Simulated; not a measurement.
**ScCuO2: stress against strain**

ScCuO2 (P6_3/mmc, 12.531 Å³/atom and stress up to 0.01 GPa in the relaxed cell, c along z) under a strain ε along c (axis z), the other axes held. PBEsol in a plane-wave DFT program (PAW, default set), 420 eV, 12×12×3 Γ-centred mesh, Fermi-Dirac smearing 0.05 eV; ions are relaxed, or left where forces stay under 0.02 eV/Å, within the symmetry of each cell. Stress is positive for a compressed cell.

Here s stands for strain and y for stress zz.

```csv
strain (%),stress zz (GPa)
-1.50,6.08
-0.75,2.99
0.00,0.00
0.75,-2.89
1.50,-5.68
3.00,?
```

Fit y of the 5 rows that show it with a straight line. Means: s 0, y 0.100. About the means, the sum of products is -22.050 and the sum of squares of s is 5.6250; the slope is their ratio. Least squares gives y = 0.100 - 3.9200·s. Residuals (row less fit): 0.100, -0.050, -0.100, -0.050, 0.100; standard error 0.108 (degrees of freedom: 3). The slope gives the elastic constant C33 = 392 ± 5 GPa (± standard error of the fit, which holds the terms cut off).

Question: What does the fit predict for y at s = 3.00, and how far is the calculated value from it?

Answer: y = 0.100 - 3.9200 × 3.00 = -11.660 GPa. The calculation gives -10.94 GPa, 0.720 GPa above the prediction (4.2 % of the range of y in the table). The row lies outside the fitted rows, so this is an extrapolation. From the scatter of the fitted rows alone, a prediction at this place has a standard error of 0.181 GPa, so the miss is 4.0 times that.

A polynomial of degree 2 through the 8 other runs of the series gives -10.94 there, so most of the miss is curvature that the fit leaves out. The start is a measured cell from the literature; how it stands against other phases or cation orders wasn't checked. Rows are the converged runs of the series near zero and its far end, less any whose ions stayed unrelaxed beside relaxed ones; series whose fitted rows scatter by over a few per cent of the range, as at a crossing or softening among them, aren't shown in this form. Most that stay on the fit to the last digits aren't either.
